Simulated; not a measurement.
Band-edge transport in semiconductors and insulators: InP (F-43m) under several functionals (unnamed code without spin-orbit coupling). The PBE cell:

```xyz
2
Lattice="0.0000 2.9797 2.9797 2.9797 0.0000 2.9797 2.9797 2.9797 0.0000" Properties=species:S:1:pos:R:3 pbc="T T T"
In     0.0000     0.0000     0.0000
P      1.4898     1.4898     1.4898
```

| Functional | cell relaxed with | volume (Å³/atom) | band gap | electron conductivity mass | hole conductivity mass | Seebeck coefficient, n-type 1e19 cm⁻³ |
|---|---|---|---|---|---|---|
| PBE | PBE | 26.46 | 0.44 eV | 0.047 mₑ | 0.51 mₑ | -40 μV/K |
| PBEsol | PBEsol | 25.40 | 0.57 eV | 0.056 mₑ | 0.47 mₑ | -43 μV/K |
| r2SCAN | PBEsol | 25.40 | 1.11 eV | 0.089 mₑ | 0.47 mₑ | -58 μV/K |
| HSE06 | PBEsol | 25.40 | 1.44 eV | 0.095 mₑ | 0.46 mₑ | -61 μV/K |

For the band gap, PBE gives 0.44 eV and HSE06 1.44 eV: PBE lies 69 % below.

Masses are for dilute carriers at 300 K, harmonic means over directions unless an axis is named. Seebeck coefficients are for the stated density at 300 K, with one relaxation time for all states and whether or not that doping can be reached. Spin-orbit coupling is left out; it splits the top of the valence band, so hole values can change with it.
